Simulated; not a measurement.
Consider a 16-atom cell of (Si,Ge,Sn) started in the diamond structure, site fractions Si 0.375, Ge 0.250, Sn 0.375, short-range order -0.52 among the nearest mixed sites (0 is random, a negative value favours unlike neighbours), space group Amm2 at the end, an ordered arrangement that its symmetry holds. Its start:

```yaml
crystal:
  lattice:
    - [0.00032, 5.98115, 5.97901]
    - [5.98115, 0.00032, 5.97901]
    - [5.98147, 5.98147, 0.00000]
  atoms:
    - { symbol: Ge, position: [0.99731, 0.99731, 0.00269] }
    - { symbol: Sn, position: [0.00839, 0.00839, 0.49161] }
    - { symbol: Sn, position: [0.99752, 0.49752, 0.01244] }
    - { symbol: Sn, position: [0.99752, 0.49752, 0.49251] }
    - { symbol: Sn, position: [0.49752, 0.99752, 0.01244] }
    - { symbol: Sn, position: [0.49752, 0.99752, 0.49251] }
    - { symbol: Ge, position: [0.49731, 0.49731, 0.00269] }
    - { symbol: Sn, position: [0.50839, 0.50839, 0.49161] }
    - { symbol: Si, position: [0.11924, 0.11924, 0.11398] }
    - { symbol: Si, position: [0.11924, 0.11924, 0.64754] }
    - { symbol: Si, position: [0.13822, 0.63822, 0.11178] }
    - { symbol: Ge, position: [0.12254, 0.62254, 0.62746] }
    - { symbol: Si, position: [0.63822, 0.13822, 0.11178] }
    - { symbol: Ge, position: [0.62254, 0.12254, 0.62746] }
    - { symbol: Si, position: [0.61924, 0.61924, 0.11398] }
    - { symbol: Si, position: [0.61924, 0.61924, 0.64754] }
```

The mixing enthalpy is taken against the end members in the diamond type, relaxed in the same cell and mesh.

Levels used, each named beside its values: PBE (plane waves to 420 eV, PAW); HSE06 (plane waves to 420 eV, PAW). Geometries and values that name no level are of the first. Spin–orbit coupling is left out. Its k-point mesh 4×4×4, Fermi–Dirac width 0.01 eV. HSE06 ran on meshes of its own (3×3×3); its edges and gaps are taken over the mesh and over extra points off it, mostly where PBE has its edges.

```csv
end member,weight,volume per atom (Å³),PBE gap (eV)
Si,0.375,20.46,0.61
Ge,0.250,23.89,0.00
Sn,0.375,36.76,0.00
```

Task: Predict the alloy's volume, bond lengths, mixing enthalpy and gap.

Result: 
| Quantity | Value |
|---|---|
| volume per atom | 26.88 Å³ |
| Si–Sn bonds | 2.626 Å on average, from 2.615 to 2.650 (16) |
| Ge–Si bonds | 2.512 Å on average, from 2.490 to 2.535 (8) |
| Ge–Sn bonds | 2.619 Å on average, from 2.617 to 2.621 (8) |
| mixing enthalpy per site of the mixed sublattice | 128 meV |
| departure of the mean lattice parameter from Vegard's line | under 0.15 %, inside the noise of the relaxations |
| PBE gap over the mesh and listed points off it | 0.06 eV |
| HSE06 gap (3×3×3 mesh) | 0.08 eV |
